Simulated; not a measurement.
Short convergence ladders for the (001) slab of SrO (cut from a parent of space group no. 225; 8 atoms in the cell)

```
SrO
1.0
    3.63043     0.00000     0.00000
   -3.63043     3.63043     0.00000
    0.00000     0.00000    21.70131
O Sr
4 4
Direct
  0.00000   0.50000   0.44085
  0.00000   0.00000   0.32256
  0.00000   0.50000   0.67744
  0.00000   0.00000   0.55915
  0.00000   0.00000   0.44085
  0.00000   0.50000   0.32256
  0.00000   0.00000   0.67744
  0.00000   0.50000   0.55915
```

Base method: PBEsol, default PAW files made with PBE (plane waves).

Base settings: basis.ecutwfc = 420 eV; kpoints.mp_grid.grid = 9 9 1; hamiltonian.xc = pbesol; hamiltonian.pseudopotentials = {kind: paw} (the program's default PAW files); scf.occupations.method = fermi_dirac; scf.occupations.width = 0.05 eV.

The count of work is k-points × plane waves × bands × iterations; it is no time. Core times come from one kind of shared machine, to one figure; runs under 30 s give none.

**The vacuum**

The mesh stays at the base's, so the ladder's end is converged at best in this setting alone.

Only quantities that move along the ladder and can be compared are tabulated.

| vacuum between outermost atoms (Å) | free energy less the last step's (meV/atom) | largest difference of a force vector from the last step's (eV/Å) | gap on the mesh (eV) | count of work / last |
|---|---|---|---|---|
| 3.0 | -80.96 | 0.510 | 3.162 | 0.25 |
| 4.0 | -18.99 | 0.194 | 2.588 | 0.31 |
| 5.0 | -2.51 | 0.036 | 2.306 | 0.34 |
| 6.0 | 0.05 | 0.014 | 2.311 | 0.36 |
| 7.0 | 0.19 | 0.006 | 2.365 | 0.39 |
| 8.0 | 0.08 | 0.003 | 2.427 | 0.36 |
| 10.0 | 0.00 | 0.001 | 2.553 | 0.41 |
| 12.0 | -0.01 | 0.000 | 2.630 | 0.46 |
| 14.0 | 0.00 | 0.000 | 2.664 | 0.50 |
| 17.0 | 0.00 | 0.000 | 2.680 | 0.66 |
| 20.0 | 0.00 | 0.000 | 2.684 | 0.74 |
| 25.0 | -0.02 | 0.000 | 2.684 | 0.87 |
| 30.0 | 0.00 | 0.000 | 2.685 | 1.0 |

Smallest vacuum between outermost atoms (Å) that holds the gap on the mesh within 0.01 eV of the last step, with all finer ones: 17.0; the step before is off by 0.020 eV.

Smallest vacuum between outermost atoms (Å) that holds the free energy within 5 meV/atom of the last step, with all finer ones: 5.0, at 0.34 of the last step's count of work; the step before is off by 19 meV/atom.

Smallest vacuum between outermost atoms (Å) that holds the forces within 0.01 eV/Å of the last step, with all finer ones: 7.0, at 0.39 of the last step's count of work; the step before is off by 0.014 eV/Å.

**The plane-wave cutoff**

The mesh stays at the base's, so the ladder's end is converged at best in this setting alone.

Only quantities that move along the ladder and can be compared are tabulated.

| basis.ecutwfc | free energy less the last step's (meV/atom) | largest difference of a force vector from the last step's (eV/Å) | gap on the mesh (eV) | count of work / last |
|---|---|---|---|---|
| 210 eV | 2647.95 | 0.201 | 2.504 | 0.16 |
| 250 eV | 914.94 | 0.046 | 2.662 | 0.19 |
| 295 eV | 264.31 | 0.018 | 2.638 | 0.20 |
| 355 eV | 41.33 | 0.006 | 2.662 | 0.24 |
| 420 eV | 3.52 | 0.000 | 2.664 | 0.31 |
| 505 eV | 0.35 | 0.000 | 2.665 | 0.41 |
| 630 eV | 0.16 | 0.000 | 2.665 | 0.57 |
| 840 eV | 0.00 | 0.000 | 2.665 | 1.0 |

Coarsest basis.ecutwfc that holds the free energy within 1 meV/atom of the last step, with all finer ones: 505 eV, at 0.41 of the last step's count of work; the step before is off by 3.5 meV/atom.

Coarsest basis.ecutwfc that holds the forces within 0.02 eV/Å of the last step, with all finer ones: 295 eV, at 0.20 of the last step's count of work; the step before is off by 0.046 eV/Å.

Coarsest basis.ecutwfc that holds the gap on the mesh within 0.05 eV of the last step, with all finer ones: 250 eV, at 0.19 of the last step's count of work; the step before is off by 0.16 eV.

**The depth of the relaxed slab**

On a (001) slab of SrO (cut from a parent of space group no. 225; 4 atoms in the cell), and deeper slabs.

In this ladder: relax = atoms; relax.f_tol = 0.02 eV/Å.

Surface energy = (E_slab − N e_bulk)/2A, with e_bulk from the bulk crystal on its finest mesh (328 k-points); errors per atom of slab and bulk, whose meshes differ, grow with N.

The mesh stays at the base's, so the ladder's end is converged at best in this setting alone.

Only quantities that move along the ladder and can be compared are tabulated.

```tsv
atoms	surface energy (J/m²)	gap on the mesh (eV)	relaxation steps	core time / last (rough)
4	0.545	2.283	5	–
12	0.579	2.633	5	0.4
16	0.579	2.651	5	0.7
20	0.579	2.655	5	1
```

Smallest size that holds the surface energy within 0.01 J/m² of the last step, with all finer ones: 12, at about 0.4 of the last step's time; the step before is off by 0.034 J/m².

Smallest size that holds the gap on the mesh within 0.05 eV of the last step, with all finer ones: 12, at about 0.4 of the last step's time; the step before is off by 0.37 eV.

On the base run: the starting cell has typed, rounded lattice constants, without a prior relaxation at this level. The slab is cut from that crystal, and its faces are unrelaxed. Its lattice was rescaled by up to half a per cent. Spin polarisation is off, though cut faces can carry moments; a gap of a slab can lie between surface states.

Keys are those of the program.
